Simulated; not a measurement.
Where the default PAW files enter, the runs use the earlier of the program's two default sets.

```
CELL_PARAMETERS angstrom
      3.23735     0.00000     0.00000
      0.00000     5.22206     0.00000
      1.61868     0.00000     2.80363
ATOMIC_POSITIONS crystal
  Zn 0.66667 0.49941 0.66667
  Zn 0.33333 0.99941 0.33333
  O  0.66667 0.12028 0.66667
  O  0.33333 0.62028 0.33333
```

Space group of this cell: P6_3mc, wurtzite. The cell is taken as given.

The current runs along the normal of the first two printed vectors, the (100) plane. All runs by the program, plane waves and PAW, without spin-orbit coupling; the base is r2SCAN.

```json
[
 {"run": "base", "mean pressure (GPa)": "-0.5", "gap (eV)": "1.23", "mid-gap κ (1/Å)": "0.127"},
 {"run": "all lengths scaled by 0.98", "mean pressure (GPa)": "9.7", "gap (eV)": "…", "mid-gap κ (1/Å)": "…"},
 {"run": "all lengths scaled by 1.02", "mean pressure (GPa)": "-8.2", "gap (eV)": "1.14", "mid-gap κ (1/Å)": "0.118"},
 {"run": "lda in place of r2scan", "mean pressure (GPa)": "-6.5", "gap (eV)": "0.73", "mid-gap κ (1/Å)": "0.082"},
 {"run": "lengths across the current scaled by 0.98, ions clamped", "mean pressure (GPa)": "6.1", "gap (eV)": "1.27", "mid-gap κ (1/Å)": "0.135"},
 {"run": "lengths across the current scaled by 1.02, ions clamped", "mean pressure (GPa)": "-5.8", "gap (eV)": "1.13", "mid-gap κ (1/Å)": "0.119"},
 {"run": "lengths along the current scaled by 0.97, ions clamped", "mean pressure (GPa)": "4.5", "gap (eV)": "…", "mid-gap κ (1/Å)": "…"},
 {"run": "lengths along the current scaled by 1.03, ions clamped", "mean pressure (GPa)": "-4.5", "gap (eV)": "1.16", "mid-gap κ (1/Å)": "0.125"},
 {"run": "pbesol in place of r2scan", "mean pressure (GPa)": "-0.7", "gap (eV)": "…", "mid-gap κ (1/Å)": "…"}
]
```

**Question.** Fill in the missing entries.

**Answer.** 
- all lengths scaled by 0.98, gap (eV): 1.31
- all lengths scaled by 0.98, mid-gap κ (1/Å): 0.136
- lengths along the current scaled by 0.97, ions clamped, gap (eV): 1.20
- lengths along the current scaled by 0.97, ions clamped, mid-gap κ (1/Å): 0.128
- pbesol in place of r2scan, gap (eV): 0.69
- pbesol in place of r2scan, mid-gap κ (1/Å): 0.078
